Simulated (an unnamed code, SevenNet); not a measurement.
# How the equilibrium lattice constant a of PbF₄ (I4/mmm, No. 139) moves with the method

No measured value is used here.

```tsv
level (code)	value (Å)
SevenNet-0 (SevenNet)	4.372
LDA (unnamed code)	4.248
PBE (unnamed code)	___
PBEsol (unnamed code)	4.317
PBE-D3(BJ) (unnamed code)	___
PBE-D4 (unnamed code)	4.351
r²SCAN (unnamed code)	4.295
r²SCAN-D4 (unnamed code)	___
r²SCAN+rVV10 (unnamed code)	4.276
```

Task: Fill in the missing entries.

Result: 
- PBE (unnamed code), value (Å): 4.379
- PBE-D3(BJ) (unnamed code), value (Å): 4.355
- r²SCAN-D4 (unnamed code), value (Å): 4.286

Density-functional levels without +SOC have no spin–orbit coupling. The unnamed code's density-functional and Hartree–Fock values are scalar-relativistic unless marked +SOC, with PAW data made under PBE.

Machine-learned potentials (SevenNet-0) are trained on DFT data, which may include these solids.
